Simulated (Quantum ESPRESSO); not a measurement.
Worked example: self-consistent single point of BAs (F-43m, 2 atoms in the cell) in Quantum ESPRESSO.

Method of the run: PBEsol, SSSP 1.1.2 precision (PBE) pseudopotentials (plane waves; Quantum ESPRESSO 7.5).

```xyz
2
Lattice="0.0000 2.3900 2.3900 2.3900 0.0000 2.3900 2.3900 2.3900 0.0000" Properties=species:S:1:pos:R:3 pbc="T T T"
B      0.0000     0.0000     0.0000
As     1.1950     1.1950     1.1950
```

Reference input (self-consistent single point, DFT, PBE, plane waves, SSSP 1.1.2 precision (PBE) pseudopotentials): ecutwfc = 50 Ry; ecutrho = 400 Ry; occupations = smearing; smearing = fd; degauss = 0.0036749 Ry; potentials = {B: B_pbe_v1.01.uspp.F.UPF, As: As.pbe-n-rrkjus_psl.0.2.UPF}; K_POINTS = automatic 8 8 8 0 0 0; conv_thr = 1e-10 Ry; mixing_beta = 0.4. This run's input differs from it in these lines:

```diff
@@ -17,2 +17,3 @@
    degauss = 0.0036749,
+   input_dft = 'pbesol',
 /
```

Output (repeated stretches shortened):

```
     Self-consistent Calculation

     iteration #  1     ecut=    50.00 Ry     beta= 0.40

     total energy              =     -24.56345354 Ry
     estimated scf accuracy    <       0.14272968 Ry

     iteration #  2     ecut=    50.00 Ry     beta= 0.40

     total energy              =     -24.57984819 Ry
     estimated scf accuracy    <       0.01107330 Ry

     iteration #  3     ecut=    50.00 Ry     beta= 0.40

     total energy              =     -24.57995331 Ry
     estimated scf accuracy    <       0.00245553 Ry

   [... 5 blocks of this kind left out ...]

     iteration #  9     ecut=    50.00 Ry     beta= 0.40

     total energy              =     -24.58015753 Ry
     estimated scf accuracy    <          1.7E-10 Ry

     iteration # 10     ecut=    50.00 Ry     beta= 0.40
     End of self-consistent calculation

     the Fermi energy is     9.0800 ev

!    total energy              =     -24.58015753 Ry
     estimated scf accuracy    <          3.0E-12 Ry
     smearing contrib. (-TS)   =      -0.00000003 Ry
     internal energy E=F+TS    =     -24.58015750 Ry

     convergence has been achieved in  10 iterations

     Forces acting on atoms (cartesian axes, Ry/au):

     atom    1 type  1   force =     0.00000000   -0.00000000   -0.00000000
     atom    2 type  2   force =     0.00000000    0.00000000    0.00000000

     Total force =     0.000000     Total SCF correction =     0.000000

          total   stress  (Ry/bohr**3)                   (kbar)     P=       -1.31
  -0.00000891   0.00000000   0.00000000           -1.31        0.00        0.00
   0.00000000  -0.00000891   0.00000000            0.00       -1.31        0.00
   0.00000000   0.00000000  -0.00000891            0.00        0.00       -1.31

   JOB DONE.
```

The run converged in 10 iterations. Against the reference run the pressure goes from 3.15 to -0.13 GPa and the gap on the mesh goes from 1.185 to 1.069 eV.

The starting cell has typed, rounded lattice constants, without a prior relaxation at this level.
